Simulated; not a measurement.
Base system: Si (space group P6_3/mmc, No. 194; a = 3.851 Å, c = 6.365 Å; a cell from a computed database, its experimental status unchecked).

(Cell as relaxed with PBE.)

Levels (PAW, earlier PAW set): PBE (420 eV, without spin-orbit coupling); r2SCAN (500 eV, no SOC).

Each level relaxes its own structure.

```
base                      PBE    r2SCAN
-------------------  --------  --------
volume per atom      20.44 Å³  20.16 Å³
lattice parameter a   3.851 Å   3.832 Å
band gap              0.45 eV   0.61 eV
```

One thing is altered: Tl takes the place of Si on all its sites, then cell and atoms are relaxed.

| quantity | PBE | r2SCAN |
|---|---|---|
| band gap | zero | zero |
| volume per atom | 41.32 Å³ | 38.61 Å³ |
| space group | P6/mmm (No. 191) | P6/mmm (No. 191) |

PBE's volume per atom lies 2.71 Å³ above r2SCAN's (7.0 %); the two agree on the band gap and space group. Neither level is exact; r2SCAN is the comparison here, not a measurement.

Whether these cells are dynamically stable was not tested. As relaxed here, Tl is a hypothetical phase, not in the database extracts checked. This is not the structure that Si has at room temperature and ambient pressure.
